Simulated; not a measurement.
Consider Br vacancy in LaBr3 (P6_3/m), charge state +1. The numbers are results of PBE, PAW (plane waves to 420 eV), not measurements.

Settings: 64 host sites, the relaxed PBE lattice, the Γ point alone, smearing 0.01 eV, spin-restricted, no image-charge correction. Energies are static. Spin-orbit coupling is left out. The charge state is imposed; whether it is stable for some Fermi level was not computed. Forms of the defect that were not tried may lie lower.

Barriers: single points on a 2×2×2 k-point mesh shifted by half a step along c at the bands' geometries.

Relaxed starting cell (atoms counted from 1):

```
La16Br47
1.0
   16.28876     0.00000     0.00000
   -8.14438    14.10648     0.00000
    0.00000     0.00000     9.00297
La Br
16 47
Direct
  0.34527   0.15666   0.37582
  0.33516   0.17347   0.87577
  0.33299   0.66466   0.37577
  0.33332   0.66354   0.87577
  0.82705   0.16321   0.37577
  0.82616   0.16113   0.87577
  0.83601   0.66900   0.37578
  0.83485   0.66889   0.87578
  0.15489   0.33186   0.11498
  0.15488   0.33186   0.63656
  0.16753   0.83465   0.12497
  0.16753   0.83465   0.62659
  0.66955   0.33763   0.12515
  0.66955   0.33763   0.62641
  0.66527   0.83026   0.12618
  0.66527   0.83026   0.62538
  0.29908   0.34845   0.87578
  0.30573   0.84990   0.37578
  0.30371   0.84679   0.87577
  0.80631   0.34918   0.37577
  0.80458   0.34911   0.87578
  0.80418   0.84919   0.37578
  0.80404   0.84929   0.87578
  0.20858   0.17007   0.15158
  0.20858   0.17008   0.59997
  0.19606   0.64905   0.12692
  0.19606   0.64905   0.62463
  0.69148   0.14915   0.12401
  0.69149   0.14916   0.62754
  0.69666   0.65155   0.12640
  0.69666   0.65155   0.62515
  0.45680   0.30780   0.13514
  0.45681   0.30780   0.61645
  0.45368   0.79987   0.12436
  0.45368   0.79987   0.62719
  0.95138   0.30224   0.12264
  0.95138   0.30224   0.62889
  0.95823   0.80788   0.12606
  0.95823   0.80788   0.62550
  0.04694   0.19922   0.37576
  0.04109   0.18815   0.87577
  0.04673   0.69739   0.37578
  0.04640   0.69827   0.87578
  0.54980   0.19481   0.37580
  0.54394   0.20156   0.87579
  0.54202   0.69117   0.37578
  0.54141   0.68987   0.87578
  0.15070   0.45025   0.37577
  0.14272   0.45597   0.87578
  0.15605   0.95924   0.37577
  0.15352   0.96484   0.87580
  0.65382   0.45788   0.37578
  0.65179   0.45842   0.87578
  0.64708   0.95229   0.37578
  0.64784   0.95195   0.87578
  0.35293   0.04444   0.11497
  0.35292   0.04444   0.63659
  0.34345   0.53327   0.13091
  0.34345   0.53326   0.62063
  0.84685   0.04355   0.12807
  0.84685   0.04355   0.62348
  0.85169   0.54649   0.12490
  0.85169   0.54649   0.62665
```
Cell charge +1.

End state 1 differs by these moves (Å; atoms that move under 0.08 Å are left out):

```tsv
atom	element	Δx	Δy	Δz
1	La	-0.09	0.14	0.09
2	La	0.21	-0.09	-0.10
9	La	-0.09	0.14	0.10
10	La	0.21	-0.09	-0.10
17	Br	0.03	-0.28	0.23
24	Br	0.05	2.24	1.78
25	Br	0.03	-0.28	0.23
32	Br	0.00	-0.12	-0.09
33	Br	0.01	0.04	0.08
37	Br	0.11	-0.07	-0.03
40	Br	0.00	-0.12	-0.09
41	Br	0.01	0.04	0.08
45	Br	0.11	-0.07	-0.03
48	Br	-0.10	0.06	0.09
49	Br	0.08	-0.02	-0.10
50	Br	-0.05	0.09	-0.05
56	Br	-0.10	0.06	0.09
57	Br	0.08	-0.02	-0.10
58	Br	-0.05	0.09	-0.05
```

**Question.** What forward and backward barriers to end state 1 does PBE, PAW give?

**Answer.** forward 0.33 eV, backward 0.33 eV; at the saddle point atom 24 has neighbours 2 Br at 3.36, 2 Br at 3.56; 2 La at 2.94 Å. The saddle point's order was not checked, and it lies on a symmetry element of the cell, where a band can be held.

End state 2 differs by these moves (Å; atoms that move under 0.08 Å are left out):

```
atom  element     Δx     Δy     Δz
----  -------  -----  -----  -----
1          La  -0.35  -0.05  -0.09
2          La  -0.04  -0.28   0.10
6          La   0.06   0.07   0.01
9          La   0.23   0.00   0.10
10         La   0.21   0.00  -0.09
11         La   0.03  -0.14   0.01
12         La   0.00  -0.13   0.00
13         La  -0.11  -0.06   0.01
14         La   0.25   0.09   0.00
17         Br   0.22  -0.09  -0.04
20         Br   0.01   0.03  -0.09
21         Br   0.03   0.03   0.10
24         Br  -0.13  -0.41  -0.23
25         Br   0.03  -0.29   0.23
28         Br  -0.08   0.04   0.02
29         Br   0.03   0.08  -0.01
32         Br  -0.03  -0.14  -0.08
33         Br  -2.68   0.48  -2.12
36         Br   0.08   0.00   0.03
41         Br   0.03   0.09  -0.01
42         Br  -0.02  -0.10  -0.01
43         Br  -0.01  -0.12   0.02
44         Br  -0.29   0.17   0.23
45         Br  -0.14   0.08  -0.23
49         Br   0.20  -0.05   0.02
50         Br  -0.05  -0.13  -0.03
51         Br   0.04  -0.21   0.03
52         Br  -0.07  -0.04   0.09
53         Br  -0.03  -0.04  -0.08
56         Br   0.03  -0.07   0.10
57         Br  -0.10   0.01  -0.09
58         Br   0.07   0.09  -0.04
59         Br   0.05   0.10   0.05
62         Br  -0.13  -0.06   0.01
```

**Question.** What is the computed forward and backward barriers to end state 2 (PBE, PAW)?

**Answer.** forward 0.47 eV, backward 0.47 eV; at the saddle point atom 33 has neighbours Br at 3.46, Br at 3.59; La at 2.88 Å. The saddle point's order was not checked.

End state 3 differs by these moves (Å; atoms that move under 0.08 Å are left out):

| atom | element | Δx | Δy | Δz |
|---|---|---|---|---|
| 1 | La | -0.30 | 0.16 | 0.00 |
| 2 | La | -0.02 | -0.08 | 0.00 |
| 3 | La | -0.01 | 0.13 | 0.00 |
| 4 | La | -0.05 | 0.16 | 0.00 |
| 5 | La | -0.18 | -0.10 | 0.00 |
| 6 | La | 0.17 | 0.07 | 0.00 |
| 9 | La | 0.26 | 0.20 | 0.00 |
| 10 | La | 0.26 | 0.20 | 0.00 |
| 17 | Br | 0.16 | 0.14 | 0.00 |
| 19 | Br | -0.03 | 0.09 | 0.00 |
| 21 | Br | 0.14 | -0.02 | 0.00 |
| 24 | Br | -0.19 | -0.18 | -0.19 |
| 25 | Br | -0.19 | -0.18 | 0.19 |
| 28 | Br | 0.02 | -0.01 | -0.08 |
| 29 | Br | 0.02 | -0.01 | 0.08 |
| 32 | Br | -0.03 | -0.04 | -0.07 |
| 33 | Br | -0.03 | -0.04 | 0.07 |
| 34 | Br | 0.00 | 0.14 | 0.00 |
| 35 | Br | 0.00 | 0.14 | 0.00 |
| 36 | Br | 0.26 | -0.14 | 0.26 |
| 37 | Br | 0.26 | -0.14 | -0.26 |
| 40 | Br | 2.90 | 2.13 | 0.00 |
| 41 | Br | 0.04 | 0.20 | 0.00 |
| 44 | Br | -0.08 | 0.01 | 0.00 |
| 47 | Br | 0.01 | 0.09 | 0.00 |
| 50 | Br | -0.10 | 0.00 | 0.00 |
| 55 | Br | 0.13 | 0.07 | 0.00 |
| 56 | Br | -0.12 | 0.04 | 0.08 |
| 57 | Br | -0.12 | 0.04 | -0.08 |
| 58 | Br | 0.00 | 0.23 | -0.07 |
| 59 | Br | 0.00 | 0.23 | 0.07 |
| 60 | Br | 0.07 | 0.01 | 0.06 |
| 61 | Br | 0.07 | 0.01 | -0.06 |

**Question.** Give the forward and backward barriers to end state 3 at the level PBE, PAW.

**Answer.** forward 0.58 eV, backward 0.58 eV; at the saddle point atom 40 has neighbours 2 Br at 3.22, Br at 3.54; 2 La at 2.91 Å. The saddle point's order was not checked, and it lies on a symmetry element of the cell, where a band can be held.
